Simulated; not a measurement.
# Ga2O3, response to strain

Consider Ga2O3 in the corundum structure (space group R-3c, No. 167; a = 4.985 Å, c = 13.441 Å (hexagonal axes)). Axes: x lies along a and z along c of the hexagonal cell.

Strains are applied to the cell and any free atomic positions relax; under stress the whole cell relaxes.

All numbers come from DFT with r2SCAN, PAW potentials and a 500 eV plane-wave cutoff, no spin-orbit coupling, earlier PAW set.

Notes on the quantities. energy relative to the base: free energy F.

```json
[
 {"variant": "base", "energy relative to the base": "0 meV/atom", "shortest interatomic distance": "1.925 Å", "band gap": "3.57 eV"},
 {"variant": "isotropic strain −1.21 %", "energy relative to the base": "+9.7 meV/atom", "shortest interatomic distance": "1.902 Å", "band gap": "3.98 eV"},
 {"variant": "isotropic strain −0.42 %", "energy relative to the base": "+1.1 meV/atom", "shortest interatomic distance": "1.917 Å", "band gap": "3.71 eV"},
 {"variant": "uniaxial stress, 2 GPa tension along x", "energy relative to the base": "+0.4 meV/atom", "shortest interatomic distance": "1.924 Å", "band gap": "3.52 eV"},
 {"variant": "uniaxial stress, 2 GPa compression along z", "energy relative to the base": "+0.4 meV/atom", "shortest interatomic distance": "1.924 Å", "band gap": "?"},
 {"variant": "tensor shear ε_xy = +0.74 %", "energy relative to the base": "+0.7 meV/atom", "shortest interatomic distance": "1.917 Å", "band gap": "3.57 eV"},
 {"variant": "uniaxial stress, 2 GPa tension along z", "energy relative to the base": "+0.4 meV/atom", "shortest interatomic distance": "1.927 Å", "band gap": "?"},
 {"variant": "tensor shear ε_yz = +2.61 %", "energy relative to the base": "?", "shortest interatomic distance": "?", "band gap": "3.54 eV"}
]
```

### Question
Complete the table.

### Answer

- uniaxial stress, 2 GPa compression along z, band gap: 3.59 eV
- uniaxial stress, 2 GPa tension along z, band gap: 3.53 eV
- tensor shear ε_yz = +2.61 %, energy relative to the base: +7.2 meV/atom
- tensor shear ε_yz = +2.61 %, shortest interatomic distance: 1.905 Å

Stability under load was not tested beyond the relaxation.
